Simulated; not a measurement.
## (HgS)6/(HgSe)6 zinc blende (001) superlattice on HgS (HgS held in this type, which need not be the stable form)

A (001) superlattice of 6 double layers of HgS and 6 of HgSe (both in the zinc blende type), in-plane lattice that of HgS; the cell holds Hg12S6Se6 (HgS held in this type, which need not be the stable form). Offsets are the edge of HgSe less that of HgS.

Values marked by level come from PBE (plane waves to 420 eV, PAW); HSE06 (plane waves to 420 eV, PAW); HSE06 with spin-orbit coupling (plane waves to 420 eV, PAW). Geometries and values that name no level are of the first. Values not marked SOC have no spin–orbit coupling. Its k-point mesh 7×7×1, Fermi–Dirac width 0.01 eV. HSE06 ran on meshes of its own (4×4×1, 5×5×4, 5×5×3); its edges and gaps are taken over the mesh and over extra points off it, mostly where PBE has its edges.

The period is 37.89 Å and the in-plane lattice vector is 4.237 Å. The strain of bulk HgSe held on this lattice, in plane and along the normal is -4.28 %, then +5.98 % and the PBE gap of the superlattice over the mesh and listed points off it is under 0.05 eV. The HSE06 gap of the superlattice over the mesh and listed points off it is under 0.05 eV, the HSE06+SOC gap of the superlattice over the mesh and listed points off it comes out as under 0.05 eV and the valence offset with the HSE06 line-up comes out as +0.25 eV.

```yaml
crystal:
  lattice:
    - [4.23747, 0.00000, 0.00000]
    - [0.00000, 4.23747, 0.00000]
    - [0.00000, 0.00000, 37.88516]
  atoms:
    - { symbol: Hg, position: [0.00000, 0.00000, 0.00344] }
    - { symbol: S, position: [0.50000, 0.00000, 0.04299] }
    - { symbol: Hg, position: [0.50000, 0.50000, 0.08272] }
    - { symbol: S, position: [0.00000, 0.50000, 0.12220] }
    - { symbol: Hg, position: [0.00000, 0.00000, 0.16178] }
    - { symbol: S, position: [0.50000, 0.00000, 0.20128] }
    - { symbol: Hg, position: [0.50000, 0.50000, 0.24080] }
    - { symbol: S, position: [0.00000, 0.50000, 0.28033] }
    - { symbol: Hg, position: [0.00000, 0.00000, 0.31983] }
    - { symbol: S, position: [0.50000, 0.00000, 0.35941] }
    - { symbol: Hg, position: [0.50000, 0.50000, 0.39889] }
    - { symbol: S, position: [0.00000, 0.50000, 0.43862] }
    - { symbol: Hg, position: [0.00000, 0.00000, 0.47817] }
    - { symbol: Se, position: [0.50000, 0.00000, 0.52199] }
    - { symbol: Hg, position: [0.50000, 0.50000, 0.56558] }
    - { symbol: Se, position: [0.00000, 0.50000, 0.60944] }
    - { symbol: Hg, position: [0.00000, 0.00000, 0.65317] }
    - { symbol: Se, position: [0.50000, 0.00000, 0.69701] }
    - { symbol: Hg, position: [0.50000, 0.50000, 0.74080] }
    - { symbol: Se, position: [0.00000, 0.50000, 0.78460] }
    - { symbol: Hg, position: [0.00000, 0.00000, 0.82844] }
    - { symbol: Se, position: [0.50000, 0.00000, 0.87216] }
    - { symbol: Hg, position: [0.50000, 0.50000, 0.91603] }
    - { symbol: Se, position: [0.00000, 0.50000, 0.95962] }
```
